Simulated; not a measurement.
Some atoms of an NVE trajectory of AlN (zinc blende; a metastable form), cell Al32N32, with the crystal as the starting point [in the run: it stayed crystalline; mean temperature 1209 K (target 1200 K); density 3.19 g/cm³]; time step 1.0 fs, velocity Verlet. Calculation: r2SCAN (plane waves, PAW). On the run's last frame a denser k-mesh moved the forces by 0.023 eV/Å rms, the static pressure by 0.17 GPa and the free energy by -12 meV/atom, which is about how far such values are converged.

```tsv
atom	mass (u)	x y z (Å)	v (Å/fs)	F (eV/Å)
N11	14.007	3.29478 0.58332 5.51484	-0.003305 0.001976 -0.005658	-1.6943 3.1028 1.8679
Al31	26.982	2.12305 4.20257 6.69194	0.004391 -0.007775 0.000493	0.8326 0.3659 -0.7063
N35	14.007	7.60181 0.81655 1.21016	0.002450 -0.009063 -0.006852	1.6179 0.9487 -0.6053
Al39	26.982	6.48321 -0.10610 2.34762	-0.010390 0.001205 -0.014974	0.4446 -1.9955 -0.4771
N52	14.007	7.65274 7.42629 3.32620	-0.009720 0.001263 -0.011376	0.1818 1.2916 -0.8878
Al62	26.982	4.37353 6.39979 6.56686	-0.004283 0.002473 0.002367	2.1668 -1.3486 0.0397
```

Q: Give their positions one step later.

A: x' = x + vΔt + FΔt²/(2m), with 1 eV/(Å·u) = 0.0096485 Å/fs².
| atom | x' y' z' (Å) |
|---|---|
| N11 | 3.29089 0.58637 5.50983 |
| Al31 | 2.12759 4.19486 6.69230 |
| N35 | 7.60482 0.80781 1.20310 |
| Al39 | 6.47290 -0.10525 2.33256 |
| N52 | 7.64309 7.42800 3.31452 |
| Al62 | 4.36963 6.40203 6.56924 |
